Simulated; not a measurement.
Time series of an NVE run of PbTiO3 (tetragonal perovskite), cell Ti18Pb18O54, with the crystal as the starting point, above the temperature where the real material changes phase or loses its order [in the run: it stayed crystalline; density 7.01 g/cm³, volume +14 % from the start crystal's; under uneven stress (diagonal components 1.5 GPa apart); cell edges +1, +1, +12 % from the start crystal's; besides heat or pressure, so large a change may be the level's miss, or another phase or state]. All values below come from PBE (plane waves, PAW). Free energies are counted from the first row's. On the run's last frame a denser k-mesh moved the forces by 0.039 eV/Å rms, the static pressure by -0.08 GPa and the free energy by -4 meV/atom, which is about how far such values are converged.

```
t (fs)  F − F0 (eV)  E_kin (eV)  P (GPa)  gap at the supercell's Γ (eV)
------  -----------  ----------  -------  -----------------------------
0.0           0.000      13.313     0.09                           1.98
45.0          1.656      11.666    -0.33                           2.09
90.0         -0.240      13.555    -0.22                           1.93
135.0        -2.162      15.470    -0.77                           2.12
180.0        -1.315      14.624     1.12                           2.10
225.0        -0.014      13.331     1.58                           1.98
270.0        -0.249      13.561     1.29                           2.00
315.0        -1.191      14.503    -0.04                           1.88
360.0        -1.329      14.638    -1.14                           2.05
405.0        -1.122      14.431    -2.04                           1.91
450.0        -0.311      13.621    -0.58                           1.96
495.0        -1.163      14.474     0.16                           2.03
540.0        -0.097      13.408     1.28                           2.08
585.0        -1.212      14.519     0.60                           1.91
630.0        -1.746      15.054     0.72                           1.94
675.0        -1.781      15.088     1.03                           1.99
720.0        -0.783      14.087     1.43                           1.58
765.0        -0.574      13.889     0.81                           1.90
810.0        -0.422      13.735     0.38                           1.62
855.0         0.617      12.696     0.05                           2.04
900.0         0.073      13.239    -1.23                           1.81
945.0        -0.411      13.727     0.03                           2.11
990.0        -0.765      14.078     0.26                           1.79
1035.0       -0.206      13.520     1.30                           1.90
1080.0       -0.841      14.154     1.03                           1.92
1125.0       -1.117      14.432     0.56                           2.16
1170.0        0.208      13.111    -0.39                           1.69
1215.0        0.124      13.187     0.61                           2.03
1260.0        1.853      11.467     1.13                           1.64
1305.0       -0.581      13.894     0.67                           1.67
1350.0       -1.160      14.473     0.55                           1.91
1395.0       -0.197      13.508     1.06                           1.78
1440.0       -0.877      14.192    -0.02                           1.62
1485.0       -1.633      14.944    -0.37                           1.89
1530.0       -0.725      14.036     0.44                           2.01
1575.0       -1.139      14.452    -0.17                           1.72
1620.0        0.020      13.291     1.66                           1.87
1665.0       -0.734      14.048     0.21                           2.05
1710.0       -0.435      13.746    -0.31                           2.07
1755.0       -0.491      13.805     0.80                           1.73
1800.0       -0.894      14.210     0.11                           1.71
1845.0       -0.817      14.131    -0.86                           1.50
1890.0       -0.690      14.007     0.18                           1.72
1935.0        1.215      12.099    -0.20                           1.75
1980.0        0.792      12.521    -0.68                           1.53
2025.0       -0.780      14.089    -0.47                           1.93
2070.0       -0.488      13.804     1.29                           2.01
2115.0       -1.863      15.174     0.69                           1.77
2160.0       -1.097      14.405     1.00                           1.81
2205.0       -1.711      15.019     0.77                           1.93
2250.0        0.956      12.359     0.11                           1.88
2295.0       -0.052      13.365     0.23                           1.78
2340.0        0.498      12.821     1.37                           1.70
2385.0       -1.994      15.311     0.14                           1.72
2430.0       -0.536      13.855     0.02                           1.91
2475.0        0.482      12.839     0.26                           1.95
2520.0        0.093      13.225    -0.51                           1.77
2565.0       -1.078      14.391     0.42                           1.91
2610.0       -1.598      14.909     0.04                           2.14
2655.0        0.924      12.390    -0.38                           1.34
2700.0       -0.596      13.908    -0.42                           1.83
2745.0       -0.654      13.966     0.47                           1.86
2790.0        0.405      12.913     0.18                           2.02
2835.0       -0.517      13.831    -0.88                           1.85
2880.0       -1.413      14.726     0.14                           1.65
2925.0       -0.089      13.406     0.38                           1.62
2970.0       -1.904      15.218    -0.53                           2.11
3015.0        0.247      13.072     1.25                           2.01
3060.0        0.254      13.059     1.52                           1.93
```

Question: Estimate the mean temperature and pressure of the run and judge its energy conservation.

Answer: With 3N − 3 = 267 degrees of freedom, T = 2⟨E_kin⟩/((3N − 3)k_B) = 1198 ± 1 K over all steps; mean pressure 0.36 ± 0.06 GPa; F + E_kin drifts by 0.01 meV/atom per ps, negligible against the kinetic energy. The gap at the supercell's Γ point averages 1.88 eV.
